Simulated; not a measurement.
A computed series for KZnF3: response to strain

Consider KZnF3 in the cubic perovskite structure (space group Pm-3m, No. 221; a = 4.127 Å). Axes: x, y, z lie along the cube axes.

Strains are applied to the cell and any free atomic positions relax.

All numbers come from an electronic-structure code, PBE, PAW, cutoff 420 eV, scalar-relativistic without spin-orbit coupling.

Notes on the quantities. energy relative to the base: free energy F; pressure: mean of the normal stresses, compression positive.

```json
[
 {"change": "base", "band gap": "3.71 eV", "energy relative to the base": "0 meV/atom", "pressure": "0.01 GPa"},
 {"change": "uniaxial strain ε_zz = −3.00 %", "band gap": "3.72 eV", "energy relative to the base": "+5.1 meV/atom", "pressure": "2.40 GPa"},
 {"change": "uniaxial strain ε_zz = −2.40 %", "band gap": "3.72 eV", "energy relative to the base": "+3.2 meV/atom", "pressure": "1.87 GPa"},
 {"change": "uniaxial strain ε_zz = −1.80 %", "band gap": "3.72 eV", "energy relative to the base": "(withheld)", "pressure": "(withheld)"},
 {"change": "uniaxial strain ε_zz = −1.20 %", "band gap": "3.71 eV", "energy relative to the base": "+0.8 meV/atom", "pressure": "0.89 GPa"},
 {"change": "uniaxial strain ε_zz = −0.60 %", "band gap": "3.71 eV", "energy relative to the base": "+0.2 meV/atom", "pressure": "0.44 GPa"}
]
```

Problem. What belongs in the blanks?

Solution. 
- uniaxial strain ε_zz = −1.80 %, energy relative to the base: +1.8 meV/atom
- uniaxial strain ε_zz = −1.80 %, pressure: 1.37 GPa

No phonon test of stability was made. Many cubic perovskites are stable only at high temperature; tilts and polar distortions were not tested.
